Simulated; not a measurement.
SnO2 (model structure, started from the polar ZrO2 type, Pbcn, No. 60, 12 atoms in the cell) was calculated with PBEsol+SOC (PAW).

Settings: plane-wave cutoff 520 eV, 6×6×6 k mesh, Fermi–Dirac smearing 0.01 eV, PAW data made under PBE.

Cell (relaxed with PBEsol):

```cif
data_O8Sn4
_chemical_formula_sum 'Sn4 O8'
_space_group_name_H-M_alt 'P 1'
_space_group_IT_number 1
_cell_length_a 5.75036
_cell_length_b 4.74375
_cell_length_c 5.24815
_cell_angle_alpha 90.000
_cell_angle_beta 90.000
_cell_angle_gamma 90.000
loop_
_space_group_symop_operation_xyz
  'x, y, z'
loop_
_atom_site_label
_atom_site_type_symbol
_atom_site_fract_x
_atom_site_fract_y
_atom_site_fract_z
_atom_site_occupancy
Sn1 Sn 0.08354 0.25000 0.28534 1
Sn2 Sn 0.91646 0.75000 0.78534 1
Sn3 Sn 0.58354 0.75000 0.28534 1
Sn4 Sn 0.41646 0.25000 0.78534 1
O1 O 0.35554 0.01914 0.11306 1
O2 O 0.64446 0.98086 0.61306 1
O3 O 0.85554 0.98086 0.11306 1
O4 O 0.14446 0.01914 0.61306 1
O5 O 0.14445 0.48086 0.95760 1
O6 O 0.85555 0.51914 0.45760 1
O7 O 0.64445 0.51914 0.95760 1
O8 O 0.35555 0.48086 0.45760 1
```

Question: Give the computed band gap and smallest direct gap on the k points sampled.

Answer: 
* **band gap**: 1.26 eV
* **smallest direct gap on the k points sampled**: 1.27 eV

Note: the relaxation could raise the start's symmetry but not lower it, so the cell can be a saddle point.

The computed numbers hold no vibrational or temperature effects.

A model structure was made by putting elements into a prototype or built by hand; it is no filed structure, need not be a known phase, and can be a saddle point held by its symmetry.
